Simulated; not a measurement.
Given:

Host crystal: anatase TiO2, with a band gap (PBE, scalar-relativistic without spin-orbit coupling).

End structure of a O vacancy (middle of the slab) in a 2x1 cell of the 1x1 (101) surface of anatase TiO2 (cut with top plane O):

```
CELL_PARAMETERS angstrom
      7.59752     0.00000     0.00000
      1.89938     5.20899     0.00000
      0.00000     0.00000    28.50000
ATOMIC_POSITIONS crystal
  O  0.14089 0.43645 0.33526
  O  0.64089 0.43645 0.33526
  Ti 0.06606 0.74446 0.36639
  Ti 0.56225 0.74048 0.36712
  O  0.28898 0.84409 0.35911
  O  0.78898 0.84409 0.35911
  O  0.46791 0.12573 0.38219
  O  0.96810 0.13010 0.38404
  Ti 0.20035 0.20427 0.38432
  Ti 0.69895 0.19935 0.38363
  O  0.12351 0.56353 0.41980
  O  0.59657 0.55333 0.42010
  O  0.22527 0.13089 0.45682
  O  0.71484 0.11063 0.45614
  Ti 0.12554 0.46831 0.48747
  Ti 0.64326 0.45200 0.48814
  O  0.86529 0.53477 0.48964
  O  0.05116 0.83296 0.50779
  O  0.53277 0.81238 0.50888
  Ti 0.26685 0.93463 0.51248
  Ti 0.77109 0.89768 0.50864
  O  0.19614 0.26789 0.54219
  O  0.67083 0.24901 0.54090
  O  0.29047 0.82153 0.58073
  O  0.79674 0.81499 0.57843
  Ti 0.20557 0.17182 0.61659
  Ti 0.70449 0.17187 0.61377
  O  0.43591 0.24710 0.61706
  O  0.93642 0.24794 0.61359
  O  0.11469 0.53039 0.64106
  O  0.61569 0.53183 0.63904
  Ti 0.33961 0.63259 0.63306
  Ti 0.84025 0.63248 0.63145
  O  0.26253 0.93832 0.66517
  O  0.76391 0.93997 0.66272
```

Set-up: 35 atoms, 9.4 Å thick at the start (thin: gaps and levels are the slab's own); mesh 3x4x1; 0.01 eV smearing; dipole correction on; single point; no symmetry held, on the structure that PBE left; spin-polarised from one start with parallel moments (other orders not tried), ending with about 0.1 μB a cell in total but 0.9 μB in absolute magnetisation (up and down spin largely cancel), values that depend on the mesh; orders that need a larger cell were not tried, no spin-orbit, no U. The slab shows no gap over 0.04 eV on its mesh. The program's check for a lower electronic state was not made.

What formation energy against ½ O2(g) at the same level does r2SCAN, at the PBE geometry give?

5.52 eV
